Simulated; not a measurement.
# Al2Cu with two functionals, uniaxial strain ε_yy = −3.63 %

Consider Al2Cu (space group I4/mcm, No. 140; a = 6.060 Å, c = 4.875 Å). Axes: x, y, z lie along a, b, c of the conventional cell.

(Cell as relaxed with PBE.)

Levels (PAW): PBE (420 eV, spin-orbit coupling left out); r2SCAN (500 eV, spin-orbit coupling left out).

Each level relaxes its own structure.

| base | PBE | r2SCAN |
|---|---|---|
| volume per atom | 14.92 Å³ | 14.40 Å³ |
| lattice parameter a | 6.060 Å | 6.006 Å |
| band gap | zero | zero |

Now apply this change: the cell is compressed by 3.63 % along y with no lateral relaxation; the atoms relax in the strained cell.

```csv
quantity,PBE,r2SCAN
shortest interatomic distance,2.437 Å,?
largest internal atomic displacement,0.025 Å,?
"pressure (mean of the normal stresses, compression positive)",4.1 GPa,?
```

### Question
Predict the r2SCAN column.

### Answer

- shortest interatomic distance, r2SCAN: 2.395 Å
- largest internal atomic displacement, r2SCAN: 0.025 Å
- pressure (mean of the normal stresses, compression positive), r2SCAN: 4.7 GPa

PBE's shortest interatomic distance lies 0.042 Å above r2SCAN's (1.8 %); PBE's pressure lies 0.6 GPa below r2SCAN's; the two agree on the largest internal atomic displacement. Neither level is exact; r2SCAN is the comparison here, not a measurement.

Stability against distortions was not tested. The final runs are not spin-polarised.
